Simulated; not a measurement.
Al-slab (3×3) on WS2 (√7×√7), twisted by 199.1° (WS2 trigonal-prismatic (1H); the planes next to the gap being S below and Al above; layers strained to one cell); the local minimum reached from a spacing of 2.9 Å, and another start can end elsewhere

All values below come from PBE+D3(BJ) (plane waves to 420 eV, PAW). No spin–orbit coupling; with elements this heavy it can move edges by tenths of an eV. Its k-point mesh 5×5×1, Fermi–Dirac width 0.05 eV. A dipole correction is on.

```
Quantity                                                                                                                  Result
--------------------------------------------------------------------------------------------------------------  ----------------
gap between facing atomic planes, lowest Al to highest S                                                                  2.75 Å
step of the vacuum level across the stack (top less bottom)                                                             -0.21 eV
in-plane strain of Al-slab against the same thin slab relaxed alone                                                       +1.0 %
interaction energy of the frozen layers                                                                             -37.7 meV/Å²
interaction energy without the D3 term at this geometry                                                              +4.6 meV/Å²
work functions of the lower and upper faces                                                                     4.25 and 4.04 eV
electron and hole barriers of WS2, by shifting the isolated sheet's edges rigidly with the potential inside it  0.46 and 1.47 eV
work function of the free Al-slab face                                                                                   4.07 eV
electron barrier by the Schottky–Mott rule, from the layers frozen as in the stack                                       0.33 eV
```

```xyz
57
Lattice="8.3589 0.0000 0.0000 -4.1794 7.2390 0.0000 0.0000 0.0000 31.0030" Properties=species:S:1:pos:R:3 pbc="T T T"
S      1.7916     0.3491     9.0040
S      1.1962     3.4453     8.9999
S      0.5976     6.5523     8.9999
S      4.1794     2.4130     9.0037
S      3.5860     5.5129     9.0040
S      7.1607     1.3770     9.0040
S     -1.7938     4.4804     8.9999
W      0.5924     1.7260    10.5789
W      0.0000     4.8260    10.5724
W      3.5834     0.6906    10.5800
W      2.9858     3.7903    10.5800
W      2.3884     6.8890    10.5789
W      5.9690     2.7580    10.5800
W     -2.9809     5.8629    10.5789
S      1.7875     0.3559    12.1672
S      1.1836     3.4494    12.1656
S      0.6004     6.5393    12.1656
S      4.1794     2.4130    12.1683
S      3.5939     5.5131    12.1672
S      7.1569     1.3700    12.1672
S     -1.7839     4.4893    12.1656
Al     1.4057     0.7896    14.9218
Al     0.0119     3.2200    15.0042
Al    -1.3968     5.6187    15.0042
Al     4.1833     0.8050    15.0569
Al     2.7849     3.2136    15.0569
Al     1.3849     5.6393    15.0042
Al     6.9722     0.8225    14.9218
Al     5.5700     3.2204    15.0569
Al     4.1605     5.6269    14.9218
Al    -2.7915     6.4405    17.3298
Al    -0.0025     1.6012    17.3298
Al    -1.3923     4.0313    17.3529
Al     0.0080     6.4291    17.3529
Al     2.7783     1.5988    17.3655
Al     1.3844     4.0175    17.3529
Al     2.7940     6.4363    17.3298
Al     5.5851     1.6067    17.3655
Al     4.1749     4.0335    17.3655
Al     0.0000     0.0000    19.6680
Al    -1.3931     2.4130    19.6767
Al    -2.7863     4.8260    19.6760
Al     2.7863     0.0000    19.6767
Al     1.3931     2.4130    19.6760
Al     0.0000     4.8260    19.6887
Al     5.5726     0.0000    19.6760
Al     4.1794     2.4130    19.6709
Al     2.7863     4.8260    19.6767
Al     1.3931     0.8043    22.0272
Al     0.0000     3.2173    22.0477
Al    -1.3931     5.6303    22.0477
Al     4.1794     0.8043    22.0354
Al     2.7863     3.2173    22.0354
Al     1.3931     5.6303    22.0477
Al     6.9657     0.8043    22.0272
Al     5.5726     3.2173    22.0354
Al     4.1794     5.6303    22.0272
```
